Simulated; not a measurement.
**Run on a (110) slab of CdS (cut from a parent of space group no. 216; 16 atoms in the cell): self-consistent single point**

Method: PBE, PAW files (plane waves).

Input:

Input:
```yaml
crystal:
  lattice:
    - [5.845886, 0.000000, 0.000000]
    - [0.000000, 8.267331, 0.000000]
    - [0.000000, 0.000000, 18.243000]
  atoms:
    - { symbol: Cd, position: [0.000000, 0.625000, 0.442964] }
    - { symbol: Cd, position: [0.500000, 0.375000, 0.328893] }
    - { symbol: Cd, position: [0.500000, 0.875000, 0.328893] }
    - { symbol: Cd, position: [0.000000, 0.125000, 0.442964] }
    - { symbol: Cd, position: [0.000000, 0.125000, 0.671107] }
    - { symbol: Cd, position: [0.500000, 0.875000, 0.557036] }
    - { symbol: Cd, position: [0.500000, 0.375000, 0.557036] }
    - { symbol: Cd, position: [0.000000, 0.625000, 0.671107] }
    - { symbol: S, position: [0.250000, 0.625000, 0.328893] }
    - { symbol: S, position: [0.750000, 0.875000, 0.442964] }
    - { symbol: S, position: [0.750000, 0.375000, 0.442964] }
    - { symbol: S, position: [0.250000, 0.125000, 0.328893] }
    - { symbol: S, position: [0.250000, 0.125000, 0.557036] }
    - { symbol: S, position: [0.750000, 0.375000, 0.671107] }
    - { symbol: S, position: [0.750000, 0.875000, 0.671107] }
    - { symbol: S, position: [0.250000, 0.625000, 0.557036] }
basis:
  ecutwfc: 420.0 eV
kpoints:
  mp_grid:
    grid: [3, 2, 1]
hamiltonian:
  xc: pbe
  pseudopotentials:
    paw: { folder: ./paw }
    kind: paw
efield:
  axis: 3
  dipole_correction: true
scf:
  occupations:
    method: cold
    width: 0.136 eV
output:
  forces: true
  eigenvalues: true
```

Output, abridged:

```
WARN dft: RAYON_NUM_THREADS=1 ignored (pool sized by the plan → 1); use --threads N
Pseudopotentials: kind: paw
Pseudopotential: Cd, paw, valence charge 20
Pseudopotential: S, paw, valence charge 6
Crystal: 16 atoms, lattice volume = 881.682 Å³
Basis set: ecut = 420 eV, 17245 PW (Γ), exchange–correlation on 80×120×250 points (8 copies of the dense FFT grid, shifted against one another)
Bands: 125, of which v1, the nominal top of the filled ones, is band 104 counted from 1 (103 counted from 0)
Symmetry: 4 space group operations
k-points: 4 of 6 (time reversal used)
Initial density: superposition of atomic densities (neutral atoms: chi_scale 0, normalization atom)
Initial wavefunctions: pseudopotential atomic-orbital guess
Eigensolver: davidson
Functional: x = pbe(κ = 0.804, μ = 0.2195149727645171), c = pbe(β = 0.06672455060314922)
SCF iter   1: F=—  HF=-73265.734592 eV  |F-HF|=—  |Δ(HF+E_count)|=         —  Δρ=3.03e-2  dr2=1.99e1  ethr=3.10e-3  p=0.000 e·Å  D=9.67e-14 V/Å  ΔV_dip=-0.00 eV  dr2_dipole=1.25e-9  V_vac-E_F(+/−)=5.64/5.64 eV  ⟨swp⟩=10.5  Hψ=2508  notcnv=0  defer=3
all-band conjugate gradients solve this SCF's bands
efield: sawtooth ramp at fractional position 0.9500 (placed from the atoms, in the widest stretch of the axis that holds none …
preconditioner: auto → Resta (q_TF=auto, 2.145 Å⁻¹)
SCF iter   2: F=—  HF=-73259.857393 eV  |F-HF|=—  |Δ(HF+E_count)|=    5.88e0  S|Δr|=   1.23e-9  Δρ=1.17e-2  dr2=1.38e0  ethr=3.10e-3  p=-0.000 e·Å  D=-8.23e-6 V/Å  ΔV_dip=0.00 eV  dr2_dipole=9.12e-9  V_vac-E_F(+/−)=4.88/4.88 eV  ⟨swp⟩=3.0  Hψ=896  [...]
SCF iter   3: F=—  HF=-73259.563949 eV  |F-HF|=—  |Δ(HF+E_count)|=   2.93e-1  S|Δr|=   1.63e-7  Δρ=4.91e-3  dr2=2.03e-1  ethr=6.63e-4  p=0.000 e·Å  D=1.13e-5 V/Å  ΔV_dip=-0.00 eV  dr2_dipole=7.20e-9  V_vac-E_F(+/−)=4.68/4.68 eV  ⟨swp⟩=3.2  Hψ=986  [...]
SCF iter   4: F=—  HF=-73259.563939 eV  |F-HF|=—  |Δ(HF+E_count)|=   9.95e-6  S|Δr|=  5.20e-10  Δρ=1.68e-3  dr2=2.09e-2  ethr=9.77e-5  p=-0.000 e·Å  D=-1.02e-5 V/Å  ΔV_dip=0.00 eV  dr2_dipole=1.17e-8  V_vac-E_F(+/−)=4.64/4.64 eV  ⟨swp⟩=2.0  Hψ=690  [...]
SCF iter   5: F=—  HF=-73259.563352 eV  |F-HF|=—  |Δ(HF+E_count)|=   5.87e-4  S|Δr|=   6.22e-8  Δρ=3.06e-4  dr2=9.97e-4  ethr=1.01e-5  p=0.000 e·Å  D=3.08e-6 V/Å  ΔV_dip=-0.00 eV  dr2_dipole=1.00e-9  V_vac-E_F(+/−)=4.60/4.60 eV  ⟨swp⟩=2.0  Hψ=887  [...]
SCF iter   6: F=—  HF=-73259.564442 eV  |F-HF|=—  |Δ(HF+E_count)|=   1.09e-3  S|Δr|=   1.55e-8  Δρ=8.41e-5  dr2=1.14e-4  ethr=4.79e-7  p=-0.000 e·Å  D=-6.90e-6 V/Å  ΔV_dip=0.00 eV  dr2_dipole=6.70e-9  V_vac-E_F(+/−)=4.59/4.59 eV  ⟨swp⟩=2.0  Hψ=717  [...]
SCF iter   7: F=—  HF=-73259.564507 eV  |F-HF|=—  |Δ(HF+E_count)|=   6.56e-5  S|Δr|=   6.74e-9  Δρ=3.39e-5  dr2=2.36e-5  ethr=5.50e-8  p=0.000 e·Å  D=7.28e-6 V/Å  ΔV_dip=-0.00 eV  dr2_dipole=6.42e-9  V_vac-E_F(+/−)=4.58/4.58 eV  ⟨swp⟩=2.5  Hψ=717  [...]
SCF iter   8: F=—  HF=-73259.564212 eV  |F-HF|=—  |Δ(HF+E_count)|=   2.95e-4  S|Δr|=   4.69e-9  Δρ=1.23e-5  dr2=2.07e-6  ethr=1.13e-8  p=-0.000 e·Å  D=-4.51e-6 V/Å  ΔV_dip=0.00 eV  dr2_dipole=2.52e-9  V_vac-E_F(+/−)=4.58/4.58 eV  ⟨swp⟩=2.0  Hψ=709  [...]
SCF iter   9: F=-73259.564214 eV  HF=-73259.564214 eV  |F-HF|=9.45e-8  |Δ(HF+E_count)|=   1.62e-6  S|Δr|=  1.38e-11  Δρ=2.88e-6  dr2=9.96e-8  ethr=4.81e-11  p=0.000 e·Å  D=3.90e-6 V/Å  ΔV_dip=-0.00 eV  dr2_dipole=1.86e-9  V_vac-E_F(+/−)=4.58/4.58 eV [...]
WARN: efield: at this solve's end the planar-averaged density reaches 1.46e-5 e/Å³ inside the ramp window [0.8952, 0.1048] (bound 1e-5 e/Å³) …
SCF 1 converged in 9 iterations: F = -73259.564214 eV  dr2 = 9.96e-8
SCF converged after 9 iterations
Stability not checked (fill_not_monotonic)
Free energy (F): -73259.564214 eV
F+E_penalty+E_count: -73259.564214 eV  (lagrangian_ev)
Harris-Foulkes:  -73259.564214 eV  (|F-HF|=9.45e-8)
Internal energy: -73259.564214 eV  (E = F + TS)
E sigma→0 (E₀):  -73259.564214 eV
Fermi energy:    0.866348 eV
Step filling:    the computed levels leave a gap of 1.1320 eV = 8.3 smearing widths
Dipole field:    D = -0.000024 V/Å  (p = -0.000116 e·Å, saw-weighted, corrected)
Work function:   Φ+ = 4.5798 eV   Φ− = 4.5794 eV
Levels:          The Fermi level and band energies are counted from a zero that moves with the ramp; work functions are not
Vacuum region:   at the solve's end the planar-averaged density reaches 1.46e-5 e/Å³ inside the ramp window [0.8952, 0.1048] (bound 1e-5 e/Å³)
--- Per-component energies (eV) ---
  E_band       = -5439.182778
  E_kinetic    = 4360.092328
  E_local      = -108659.164564  (includes V_loc(G=0)·N_el)
  E_nonlocal   = 1236.433983
  E_hartree    = 52190.162965
  E_xc         = -1958.781906
  E_vxc        = -2222.904852  (∫ρ·V_xc dr)
  E_paw        = -37661.666153  (= ΣΔE_a)
  E_vpaw       = -4533.938910  (= ΣTr[D̂ρ^β])
  E_aug_tail   = 0.002832  (compensation charges beyond the density's cutoff)
  E_efield     = 0.000000  (sawtooth field / dipole correction)
  E_vefield    = 0.000000  (∫n·V_field dr)
  E_ewald      = 17233.356301
  E_smearing   = 0.000000  (= −TS)
  E_closure    = 0.000000  (closes the sum)
  E_count      = -0.000000  (occupations off the electron count; not in F)
  Σ components = -73259.564214   (vs F -73259.564214, Δ=0.00e0)
--- Forces (eV/Å), atoms counted from 1 ---
  atom   1  Cd     0.16970628    -0.00000000    -0.13511463
  atom   2  Cd    -0.80508595     0.00000000     0.73375981
  atom   3  Cd    -0.80508595     0.00000000     0.73375981
  atom   4  Cd     0.16970628     0.00000000    -0.13511463
  atom   5  Cd    -0.80506636     0.00000000    -0.73377975
  atom   6  Cd     0.16970281     0.00000000     0.13507643
  atom   7  Cd     0.16970281     0.00000000     0.13507643
  atom   8  Cd    -0.80506636     0.00000000    -0.73377975
  atom   9  S      0.43392322     0.00000000    -0.67743911
  atom  10  S      0.20142025     0.00000000    -0.34478285
  atom  11  S      0.20142025    -0.00000000    -0.34478285
  atom  12  S      0.43392322     0.00000000    -0.67743911
  atom  13  S      0.20141878     0.00000000     0.34483058
  atom  14  S      0.43392706     0.00000000     0.67745794
  atom  15  S      0.43392706     0.00000000     0.67745794
  atom  16  S      0.20141878     0.00000000     0.34483058
  max |Σ_I F_I| component: 1.08e-4 eV/Å
--- Band table (eV) ---
  k-point 0: bands = ["-101.3407", "-101.3407", "-101.3407", "-101.3407", "-101.0642", "-101.0642", "-101.0642", "-101.0642", "-62.4899", "-62.4899", "-62.4899", "-62.4898", "-62.3669", "-62.3669", "-62.3669", "-62.3669", "-62.3542", "-62.3541", [...]
  k-point 1: bands = ["-101.3407", "-101.3407", "-101.3407", "-101.3407", "-101.0642", "-101.0642", "-101.0642", "-101.0642", "-62.4899", "-62.4899", "-62.4898", "-62.4898", "-62.3669", "-62.3669", "-62.3669", "-62.3669", "-62.3540", "-62.3540", [...]
  k-point 2: bands = ["-101.3407", "-101.3407", "-101.3407", "-101.3407", "-101.0642", "-101.0642", "-101.0642", "-101.0642", "-62.4899", "-62.4899", "-62.4899", "-62.4898", "-62.3669", "-62.3669", "-62.3669", "-62.3669", "-62.3542", "-62.3541", [...]
  k-point 3: bands = ["-101.3407", "-101.3407", "-101.3407", "-101.3407", "-101.0642", "-101.0642", "-101.0642", "-101.0642", "-62.4899", "-62.4899", "-62.4898", "-62.4898", "-62.3669", "-62.3669", "-62.3669", "-62.3669", "-62.3540", "-62.3540", [...]
```

The run converged in 9 iterations.

The starting cell comes from a database of computed structures (which also holds hypothetical and non-ambient phases and stackings), without a prior relaxation at this level. The slab is cut from that crystal, and its faces are unrelaxed. Its lattice was rescaled in the plane by a random factor within 2.5 % of one. Spin polarisation is off, though cut faces can carry moments; a gap of a slab can lie between surface states. Forces in this geometry exceed 1 eV/Å.

Cost on one core of a shared machine: roughly 30 s.
